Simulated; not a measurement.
Starting structure for a constructed model of the (110) surface of bcc Mo, a pseudomorphic layer of Ir in the host's stacking (bottom of the slab: a bare face, its two planes held).

```xyz
7
Lattice="2.7373 0.0000 0.0000 -0.9124 2.5808 0.0000 0.0000 0.0000 30.0000" Properties=species:S:1:pos:R:3 pbc="T T T"
Mo     0.9124     1.2904     8.0964
Mo     0.0000     0.0000    10.3315
Mo     0.9124     1.2904    12.5665
Mo     0.0000     0.0000    14.8015
Mo     0.9124     1.2904    17.0366
Mo     0.0000     0.0000    19.2716
Ir     0.9124     1.2904    21.9036
```

Level of theory: PBE (plane waves to 420 eV, PAW).

Set-up: 7 atoms, 13.8 Å thick at the start with caps and adatoms (thin: gaps and levels are the slab's own); mesh 14x14x1; 0.1 eV smearing; dipole correction on; 2 atoms held, the rest relaxed; symmetry of the start imposed; no spin, no spin-orbit, no U. Held atoms (counted from 1): 1, 2.

Q: Which atoms move most when this structure relaxes, how far, and what energy is gained?

A: the energy falls by 0.79 eV. It is one candidate, not shown to be the stable structure of the face. Moves over a fifth of the largest (Å, atoms counted from 1):

| atom | Δx | Δy | Δz |
|---|---|---|---|
| Ir7 | 0.00 | 0.00 | -0.55 |

Path of the relaxation:

```tsv
step	E − E_final (eV)	largest force component (eV/Å)
1	0.785	1.960
2	0.221	1.489
3	0.044	0.791
4	0.002	0.177
5	0.000	0.008
6	0.000	0.008
```
